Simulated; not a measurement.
Starting structure for a constructed model of the (0001) surface of hcp Os, a pseudomorphic layer of Rh in the host's stacking (bottom of the slab: a bare face, its two planes held).

```
CELL_PARAMETERS angstrom
      2.75423     0.00000     0.00000
     -1.37712     2.38523     0.00000
      0.00000     0.00000    29.50000
ATOMIC_POSITIONS crystal
  Os 0.66667 0.33333 0.27311
  Os 0.33333 0.66667 0.34678
  Os 0.66667 0.33333 0.42045
  Os 0.33333 0.66667 0.49412
  Os 0.66667 0.33333 0.56779
  Os 0.33333 0.66667 0.64146
  Rh 0.66667 0.33333 0.72689
```

Calculation: PBE (plane waves to 420 eV, PAW).

Set-up: 7 atoms, 13.4 Å thick at the start; mesh 16x16x1; 0.1 eV smearing; dipole correction on; 2 atoms held, the rest relaxed; held to the start's symmetry, so lower structures may exist; no spin, no spin-orbit, no U. Held atoms (counted from 1): 1, 2.

**Question.** Which atoms move most when this structure relaxes, how far, and what energy is gained?

**Answer.** the energy falls by 0.47 eV. It is one candidate, not shown to be the stable structure of the face. Moves over a fifth of the largest (Å, atoms counted from 1):

```
atom    Δx    Δy     Δz
----  ----  ----  -----
Rh7   0.00  0.00  -0.41
```

Path of the relaxation:

```
step  E − E_final (eV)  largest force component (eV/Å)
----  ----------------  ------------------------------
1                0.467                           1.788
2                0.075                           0.855
3                0.008                           0.325
4                0.000                           0.023
5                0.000                           0.024
6                0.000                           0.007
```
